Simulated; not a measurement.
Terminations of the (100) face of MnP-type NiSi against the chemical potential of Ni. Δμ(Ni) runs from -1.01 eV (Si-rich) to 0 (Ni-rich), a span set by the bulk's formation energy; reservoirs: fcc Ni, ferromagnetic, silicon. Values are surface energies in J/m², without vibrational terms. Labels give the top and bottom planes; other terminations than these are not in the comparison.

Method: PBE (plane waves to 420 eV, PAW).

```csv
Δμ(Ni) (eV),Si / Si (stoichiometric),Si / Si (excess 2 Si),2 Ni / 2 Ni (excess 2 Ni)
-1.01,2.10,1.95,2.70
-0.81,2.10,2.12,2.53
-0.60,2.10,2.29,2.36
-0.40,2.10,2.46,2.19
-0.20,2.10,2.63,2.02
0.00,2.10,2.80,1.85
```
